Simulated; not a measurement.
The reference is ZnSe in the zinc blende structure (space group F-43m, No. 216).

```yaml
crystal:
  lattice:
    - [0.00000, 2.86651, 2.86651]
    - [2.86651, 0.00000, 2.86651]
    - [2.86651, 2.86651, 0.00000]
  atoms:
    - { symbol: Se, position: [0.75000, 0.75000, 0.75000] }
    - { symbol: Zn, position: [0.00000, 0.00000, 0.00000] }
```

Cartesian axes are those of the cell as printed.

Level of theory: DFT with PBE, PAW potentials and a 420 eV plane-wave cutoff, without spin-orbit coupling, earlier PAW set.

Before the change:

Valence-band top at Γ: 0.00, 0.00, 0.00 eV
Pressure: 0.00 GPa

Now apply this change: strain tensor (xx, yy, zz, yz, xz, xy) = (−0.91, −1.17, +0.80, +2.12, −0.41, +0.30) %, atoms relaxed at fixed cell.

Problem. What does the calculation give for the valence-band top at Γ and pressure after the change?

Solution. The valence-band top at Γ (three highest levels, from the VBM) goes from 0.00, 0.00, 0.00 eV to 0.00, -0.12, -0.25 eV; the pressure (mean of the normal stresses, compression positive) goes from zero to 0.77 GPa.

The levels and masses belong to the bands next to the band gap. Stability against distortions was not tested.
